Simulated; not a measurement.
GaN, response to strain

Base system: GaN in the wurtzite structure (space group P6_3mc, No. 186; a = 3.2184 Å, c = 5.2432 Å). Axes: x lies along a and z along c of the hexagonal cell.

Strains are applied to the cell and any free atomic positions relax.

Computed with PBE (PAW; 420 eV plane waves; no spin-orbit coupling).

Notes on the quantities. energy relative to the base: free energy F.

```json
[
 {"case": "base", "band gap": "1.71 eV", "energy relative to the base": "0 meV/atom", "volume per atom": "11.76 Å³", "electron mass": "0.14 mₑ along c, 0.16 mₑ across (at Γ)"},
 {"case": "uniaxial strain ε_xx = −3.00 %", "band gap": "1.75 eV", "energy relative to the base": "+11 meV/atom", "volume per atom": "11.41 Å³", "electron mass": "0.15 mₑ along z, 0.17 mₑ across (at Γ)"},
 {"case": "uniaxial strain ε_xx = −2.40 %", "band gap": "1.75 eV", "energy relative to the base": "+7.1 meV/atom", "volume per atom": "11.48 Å³", "electron mass": "0.15 mₑ along z, 0.17 mₑ across (at Γ)"},
 {"case": "uniaxial strain ε_xx = −1.80 %", "band gap": "1.74 eV", "energy relative to the base": "+4.0 meV/atom", "volume per atom": "11.55 Å³", "electron mass": "0.15 mₑ along z, 0.17 mₑ across (at Γ)"},
 {"case": "uniaxial strain ε_xx = −1.20 %", "band gap": "1.73 eV", "energy relative to the base": "+1.8 meV/atom", "volume per atom": "11.62 Å³", "electron mass": "0.15 mₑ along z, 0.17 mₑ across (at Γ)"},
 {"case": "uniaxial strain ε_xx = −0.60 %", "band gap": "1.72 eV", "energy relative to the base": "+0.5 meV/atom", "volume per atom": "11.69 Å³", "electron mass": "0.15 mₑ along z, 0.16 mₑ across (at Γ)"}
]
```

Effective masses come from finite differences of ±0.01 Å⁻¹. No phonon test of stability was made.
